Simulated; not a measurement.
Candidates (primitive cells; geometry: cell and atoms relaxed with PBEsol):
A. AgI (F-43m), a = b = c = 4.5608 Å, α = β = γ = 60.00°
B. CsI (Pm-3m), a = b = c = 4.5071 Å, α = β = γ = 90.00°
C. CsSnI3 (Pm-3m), a = 6.135 Å, b = 6.135 Å, c = 6.135 Å, α = 90.00°, β = 90.00°, γ = 90.00°

**Question.** Put the candidates in order of Seebeck coefficient, n-type 1e19 cm⁻³, lowest first, for PBEsol with spin-orbit coupling, rigid bands.

**Answer.** C (-201 μV/K), B (-150 μV/K), A (-94 μV/K)

Seebeck coefficients are for the stated density at 300 K, with one relaxation time for all states and whether or not that doping can be reached.

CsSnI3 (Pm-3m): a high-temperature phase held by its symmetry.
